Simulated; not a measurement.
The parent structure is ZrN in the rock salt structure (space group Fm-3m, No. 225; relaxed with 0.1 eV smearing).

```xyz
2
Lattice="0.0000 2.2932 2.2932 2.2932 0.0000 2.2932 2.2932 2.2932 0.0000" Properties=species:S:1:pos:R:3 pbc="T T T"
N      0.0000     0.0000     0.0000
Zr     2.2932     2.2932     2.2932
```

Cartesian axes are those of the cell as printed.

The values are results of r2SCAN, no spin-orbit coupling, not measurements.

For the base:

- Shortest interatomic distance = 2.293 Å
- Pressure = 0.0 GPa

Modification: the symmetric strain tensor [-0.0114 0.0052 0.0097; 0.0052 -0.0188 0.0089; 0.0097 0.0089 0.0047], atoms relaxed at fixed cell.

### Question
How does this affect the shortest interatomic distance?

### Answer
The shortest interatomic distance drops by 0.043 Å to 2.250 Å.

### Question
Predict the new pressure.

### Answer
The pressure (mean of the normal stresses, compression positive) goes from zero to 7.5 GPa.

### Question
What does the calculation give for the energy relative to the base after the change?

### Answer
The energy rises by 16 meV/atom.

Stability against distortions was not tested. All final runs are without spin polarisation. An odd electron count without spin: ZrN.
